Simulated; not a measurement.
Worked example: self-consistent single point of a (111) slab of ZnSe (cut from a parent of space group no. 216; 16 atoms in the cell).

Method: PBEsol, PAW files made with PBE (plane waves).

```yaml
crystal:
  lattice:
    - [8.13153, 0.00000, 0.00000]
    - [4.06577, 7.04212, 0.00000]
    - [0.00000, 0.00000, 16.08830]
  atoms:
    - { symbol: Zn, position: [0.67206, 0.67206, 0.42377] }
    - { symbol: Zn, position: [0.17206, 0.17206, 0.42377] }
    - { symbol: Zn, position: [0.67206, 0.17206, 0.42377] }
    - { symbol: Zn, position: [0.17206, 0.67206, 0.42377] }
    - { symbol: Zn, position: [0.33873, 0.33873, 0.62706] }
    - { symbol: Zn, position: [0.83873, 0.83873, 0.62706] }
    - { symbol: Zn, position: [0.33873, 0.83873, 0.62706] }
    - { symbol: Zn, position: [0.83873, 0.33873, 0.62706] }
    - { symbol: Se, position: [0.00539, 0.00539, 0.37294] }
    - { symbol: Se, position: [0.50539, 0.50539, 0.37294] }
    - { symbol: Se, position: [0.00539, 0.50539, 0.37294] }
    - { symbol: Se, position: [0.50539, 0.00539, 0.37294] }
    - { symbol: Se, position: [0.67206, 0.67206, 0.57623] }
    - { symbol: Se, position: [0.17206, 0.17206, 0.57623] }
    - { symbol: Se, position: [0.67206, 0.17206, 0.57623] }
    - { symbol: Se, position: [0.17206, 0.67206, 0.57623] }
```

Reference input (self-consistent single point, DFT, PBEsol, plane waves, PAW files made with PBE): basis.ecutwfc = 420 eV; kpoints.mp_grid.grid = 2 2 1; hamiltonian.xc = pbesol; hamiltonian.pseudopotentials = {kind: paw} (the program's default PAW files); scf.occupations.method = cold; scf.occupations.width = 0.05 eV; efield.axis = 3; efield.dipole_correction = true. This run's input differs from it in these lines:

Input:
```diff
@@ -27,3 +27,3 @@
   mp_grid:
-    grid: [2, 2, 1]
+    grid: [5, 5, 1]
 hamiltonian:
```

The program printed (abridged):

```
SCF iter   1: F=—  HF=-69650.728161 eV  |F-HF|=—  |Δ(HF+E_count)|=         —  Δρ=2.54e-2  dr2=2.06e1  ethr=3.10e-3  p=-0.000 e·Å  D=-8.10e-8 V/Å  ΔV_dip=0.00 eV  dr2_dipole=7.15e0  V_vac-E_F(+/−)=5.39/5.39 eV  ⟨swp⟩=7.6  Hψ=3063  notcnv=0  defer=22
all-band conjugate gradients solve this SCF's bands
efield: sawtooth ramp at fractional position 0.9500 (placed from the atoms, in the widest stretch of the axis that holds none …
   [... lines left out ...]
SCF 1 converged in 14 iterations: F = -69645.483319 eV  dr2 = 5.55e-10
Stability not checked (fill_not_monotonic)
Free energy (F): -69645.483319 eV
F+E_penalty+E_count: -69645.483319 eV  (lagrangian_ev)
Internal energy: -69645.483319 eV  (E = F + TS)
E sigma→0 (E₀):  -69645.483319 eV
Fermi energy:    0.221898 eV
Smearing:        width narrowed from 0.0500 eV (input) to 0.0361 eV after iteration 12, whose occupations did not sum to the number of electrons (Fermi level …
Dipole field:    D = 0.205044 V/Å  (p = 1.043930 e·Å, saw-weighted, corrected)
Work function:   Φ+ = 2.7361 eV   Φ− = 6.0352 eV
   [... lines left out ...]
Levels:          The Fermi level and band energies are counted from a zero that moves with the ramp; work functions are not
   [... lines left out ...]
  atom  10  Se     0.00000000    -0.00000000     0.82363599
  atom  11  Se     0.00000000    -0.00000000     0.82363599
  atom  12  Se     0.00000000    -0.00000000     0.82363599
  atom  13  Se     0.00000000    -0.00000000     1.51187852
  atom  14  Se     0.00000000    -0.00000000     1.51187852
  atom  15  Se     0.00000000    -0.00000000     1.51187852
  atom  16  Se     0.00000000    -0.00000000     1.51187852
```

The run converged in 14 iterations. Against the reference run the free energy goes down by 16.7 meV/atom, the largest force moves little (1.516 to 1.512 eV/Å) and the gap on the mesh goes from 0.257 to 0.270 eV.

The starting cell comes from a database of computed structures (which also holds hypothetical and non-ambient phases and stackings), without a prior relaxation at this level. The slab is cut from that crystal, and its faces are unrelaxed. Its lattice was rescaled in the plane by a random factor within 2.5 % of one. Spin polarisation is off, though cut faces can carry moments; a gap of a slab can lie between surface states. Forces in this geometry exceed 1 eV/Å.

Cost on one core of a shared machine: roughly 50 s.
